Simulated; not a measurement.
Start of a relaxation of antimonene on antimonene on antimonene on antimonene (facing Sb atop Sb, which symmetry holds and which is mostly a maximum against sliding; antimonene a predicted or substrate-bound sheet, here free):

```yaml
crystal:
  lattice:
    - [4.06908, 0.00000, 0.00000]
    - [-2.03454, 3.52392, 0.00000]
    - [0.00000, 0.00000, 34.61000]
  atoms:
    - { symbol: Sb, position: [0.33333, 0.66667, 0.26004] }
    - { symbol: Sb, position: [0.66667, 0.33333, 0.30743] }
    - { symbol: Sb, position: [0.66667, 0.33333, 0.40422] }
    - { symbol: Sb, position: [0.00000, 0.00000, 0.45160] }
    - { symbol: Sb, position: [0.00000, 0.00000, 0.54840] }
    - { symbol: Sb, position: [0.33333, 0.66667, 0.59578] }
    - { symbol: Sb, position: [0.33333, 0.66667, 0.69257] }
    - { symbol: Sb, position: [0.66667, 0.33333, 0.73996] }
```

Computed with PBE+D3(BJ) (plane waves to 420 eV, PAW). Spin–orbit coupling is left out. Its k-point mesh 9×9×1, Fermi–Dirac width 0.01 eV. A dipole correction is on.

Held fixed: the whole cell; free forces relaxed under 0.012 eV/Å.

Problem. What does it relax into, and how much energy is released?

Solution. The energy falls by 0.154 eV, and the end has space group P-3m1, which the start had and the run cannot lower; the largest move of an atom within the cell is 0.901 Å (Sb8).

```yaml
crystal:
  lattice:
    - [4.06908, 0.00000, 0.00000]
    - [-2.03454, 3.52392, 0.00000]
    - [0.00000, 0.00000, 34.61000]
  atoms:
    - { symbol: Sb, position: [0.33333, 0.66667, 0.23402] }
    - { symbol: Sb, position: [0.66667, 0.33333, 0.28174] }
    - { symbol: Sb, position: [0.66667, 0.33333, 0.39561] }
    - { symbol: Sb, position: [0.00000, 0.00000, 0.44339] }
    - { symbol: Sb, position: [0.00000, 0.00000, 0.55661] }
    - { symbol: Sb, position: [0.33333, 0.66667, 0.60439] }
    - { symbol: Sb, position: [0.33333, 0.66667, 0.71826] }
    - { symbol: Sb, position: [0.66667, 0.33333, 0.76598] }
```
